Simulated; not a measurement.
Functionals compared on NH2 on monolayer 1H MoS2, one in a 3x3 cell, started at the site 'hollow S-S-S', in the program (plane waves, PAW). The structure was relaxed with PBE; the other rows are single points on it, each with its references at the same level. Cutoff 420 eV (500 eV for r2SCAN). The points keep PBE's geometry, so each functional's own relaxation is left out.

Host crystal: monolayer 1H MoS2, with a band gap (PBE, scalar-relativistic without spin-orbit coupling).

Model: 30-atom slab, 2x2x1 mesh, Fermi-Dirac 0.01 eV, dipole correction, 1 atoms held, the rest relaxed; no symmetry held; spin-polarised, ending with about 1.0 μB a cell; orders that need a larger cell were not tried, no spin-orbit, no U, no dispersion correction. At the end it is bonded to S. In PBE it is, or lies within 0.03 eV of, the lowest of the starts that converged. These notes are the PBE run's. RPBE: The program's check for a lower electronic state was not made. r2SCAN: The program's check for a lower electronic state was not made. Adsorption energies are against NH3(g) − ½ H2(g). A negative adsorption energy means that the adsorbate is more stable on the surface than in its reference.

```csv
functional,adsorption energy (eV),magnetic moment of the cell (μB),rough cost of the single point
PBE,2.54,1.00,–
RPBE,2.68,1.00,very roughly 2.8 core-minutes
r2SCAN,2.54,1.00,very roughly 6 core-minutes
```

The program is a code for electronic structure.
